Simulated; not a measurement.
# ZnNi₃N in the anti-perovskite structure (space group Pm-3m, No. 221; non-magnetic; a cell from a computed database, its experimental status unchecked)

```yaml
crystal:
  lattice:
    - [3.71027, 0.00000, 0.00000]
    - [0.00000, 3.71027, 0.00000]
    - [0.00000, 0.00000, 3.71027]
  atoms:
    - { symbol: Zn, position: [0.00000, 0.00000, 0.00000] }
    - { symbol: Ni, position: [0.00000, 0.50000, 0.50000] }
    - { symbol: Ni, position: [0.50000, 0.00000, 0.50000] }
    - { symbol: Ni, position: [0.50000, 0.50000, 0.00000] }
    - { symbol: N, position: [0.50000, 0.50000, 0.50000] }
```

Computed with DFT with PBEsol, PAW potentials and a 420 eV plane-wave cutoff, without spin-orbit coupling. Settings: 13×13×13 k-points, 0.05 eV Fermi–Dirac smearing.

| Quantity | Value |
|---|---|
| Volume per atom | 10.22 Å³ |
| Density | 8.31 g/cm³ |
| Band gap | zero |
| Total energy | -4215.074 eV/atom (σ→0; compares only within this code and set-up) |

No phonon test of stability was made. Starting moments died away, wholly or in part, for the base; another magnetic solution may exist. All final runs are without spin polarisation. An odd electron count without spin: ZnNi3N.
